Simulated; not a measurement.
Consider a (001) superlattice of 3 double layers of BeTe and 13 of ZnSe (both in the zinc blende type), in-plane lattice that of GaAs; the cell holds Be3Te3Zn13Se13; its two interfaces are unlike, and offsets are their mean.

These are PBE (plane waves to 420 eV, PAW) values and carry that method's errors. Spin–orbit coupling is left out; with elements this heavy it can move edges by tenths of an eV. Its k-point mesh 6×6×1, Fermi–Dirac width 0.01 eV.

**Question.** Predict its period and gap.

**Answer.** 
* **period**: 45.55 Å
* **in-plane lattice vector**: 4.064 Å
* **strain of bulk BeTe held on this lattice, in plane and along the normal**: +1.48 %, then -1.14 %
* **PBE gap of the superlattice over the mesh and listed points off it**: 0.83 eV
